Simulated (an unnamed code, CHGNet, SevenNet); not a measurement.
## LaNbO₄ (I4₁/a, No. 88, 12 atoms in the cell; start COD 1536266; the formula has other measured phases): properties by level of theory

```json
[
 {"level (code)": "CHGNet 0.3.0", "lattice constant a (Å)": "5.452", "lattice parameter c (Å)": "11.698"},
 {"level (code)": "SevenNet-0", "lattice constant a (Å)": "5.445", "lattice parameter c (Å)": "11.758"},
 {"level (code)": "SevenNet-l3i5", "lattice constant a (Å)": "5.446", "lattice parameter c (Å)": "11.753"},
 {"level (code)": "LDA (unnamed code)", "lattice constant a (Å)": "5.327", "lattice parameter c (Å)": "11.317"},
 {"level (code)": "PBEsol (unnamed code)", "lattice constant a (Å)": "5.370", "lattice parameter c (Å)": "11.500"}
]
```

Caveats: the relaxation could not lower the start's symmetry, so the cell can be a saddle point above a distorted one (all rows). This tetragonal scheelite form is the high-temperature phase; at room temperature LaNbO₄ is monoclinic. The unnamed code's density-functional and Hartree–Fock values are scalar-relativistic unless marked +SOC, with PAW data made under PBE.

The computed numbers hold no vibrational or temperature effects.

The unnamed code is an electronic-structure program.
